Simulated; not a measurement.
A structure of WSe2 on MoSe2 (MoSe2 trigonal-prismatic (1H); WSe2 trigonal-prismatic (1H); with Se of the lower layer towards Se of the upper; layers strained to one cell) off equilibrium:

```xyz
6
Lattice="3.2823 0.0000 0.0000 -1.6411 2.8425 0.0000 0.0000 0.0000 27.8000" Properties=species:S:1:pos:R:3 pbc="T T T"
Se     1.6411     0.9475     9.0000
Mo     0.0000     1.8950    10.6700
Se     1.6411     0.9475    12.3400
Se     0.0000     0.0000    15.4400
W      0.0000     1.8950    17.1200
Se     0.0000     0.0000    18.8000
```

Calculation: PBE (plane waves to 420 eV, PAW). Scalar-relativistic, without spin–orbit coupling; the runs are not spin-polarised. Its k-point mesh 12×12×1, Fermi–Dirac width 0.01 eV. A dipole correction is on.

What forces act on the atoms (eV/Å, in the order given)?


```csv
atom,Fx,Fy,Fz
Se1,0.000,0.000,-0.211
Mo2,0.000,0.000,-0.017
Se3,0.000,0.000,0.004
Se4,0.000,0.000,-0.024
W5,0.000,0.000,0.021
Se6,0.000,0.000,0.227
```
